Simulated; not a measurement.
The parent structure is Hf in the hcp (Mg type) structure (space group P6_3/mmc, No. 194; a = 3.204 Å, c = 5.073 Å; relaxed with 0.1 eV smearing). Axes: x lies along a and z along c of the hexagonal cell.

(Cell as relaxed with PBE.)

Levels (PAW): PBE (420 eV, no SOC); r2SCAN (500 eV, no spin-orbit coupling).

Each level relaxes its own structure.

| base | PBE | r2SCAN |
|---|---|---|
| volume per atom | 22.55 Å³ | 22.36 Å³ |
| lattice parameter a | 3.204 Å | 3.198 Å |
| band gap | zero | zero |

Modification: strain tensor (xx, yy, zz, yz, xz, xy) = (+0.57, +0.37, −0.11, −0.47, −0.59, +0.36) %, atoms relaxed at fixed cell.

```csv
quantity,PBE,r2SCAN
"stress (xx, yy, zz, yz, xz, xy; compression positive)","(-1.2, -1.0, -0.4, 0.5, 0.6, -0.3) GPa",[?]
energy relative to the base (free energy F),+1.7 meV/atom,[?]
band gap,zero,[?]
```

Q: What does r2SCAN give?

A: 
- stress (xx, yy, zz, yz, xz, xy; compression positive), r2SCAN: (-1.3, -1.0, -0.4, 0.5, 0.7, -0.4) GPa
- energy relative to the base (free energy F), r2SCAN: +1.9 meV/atom
- band gap, r2SCAN: zero

The two agree on the band gap. Neither level is exact; r2SCAN is the comparison here, not a measurement.

Whether these cells are dynamically stable was not tested. All final runs are without spin polarisation.
